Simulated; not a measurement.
The starting structures come from a database of crystals and need not be the phases stable at ambient conditions.

 Where the default PAW files enter, the runs use the earlier of the program's two default sets.

```
CELL_PARAMETERS angstrom
      5.06052     0.00000     0.00000
     -2.53026     4.38254     0.00000
      0.00000     0.00000     5.54135
ATOMIC_POSITIONS crystal
  Si 0.50000 0.50000 0.33333
  Si 0.00000 0.50000 0.00000
  Si 0.50000 0.00000 0.66667
  O  0.20861 0.79139 0.83333
  O  0.41721 0.20861 0.50000
  O  0.20861 0.41721 0.16667
  O  0.79139 0.20861 0.83333
  O  0.58279 0.79139 0.50000
  O  0.79139 0.58279 0.16667
```

Space group of this cell: P6_422. The cell is taken as given.

All values below come from r2SCAN (plane waves, PAW).

The current runs along the normal of the first two printed vectors; no spin-orbit coupling. Scaled by the factor s: all lengths (ions clamped). Meshes 12×12×6 and 12×12 across the current in all rows.

```
s     mean pressure (GPa)  slowest mid-gap decay constant κ (1/Å)
----  -------------------  --------------------------------------
0.98                 13.2                                       ?
1.00                  0.1                                   0.528
1.02                 -9.9                                   0.505
```

Q: Take the slope of the slowest mid-gap decay constant κ against ln s from the two given rows, extrapolate to s = 0.98, and say what the run there gives.

A: Slope = (0.505 − 0.528) / ln 1.02 = -1.16 1/Å. The line gives 0.528 + (-1.16) × ln 0.98 = 0.551 1/Å. The run gives 0.548 1/Å, 0.003 1/Å under the line, 15 % of the predicted step.
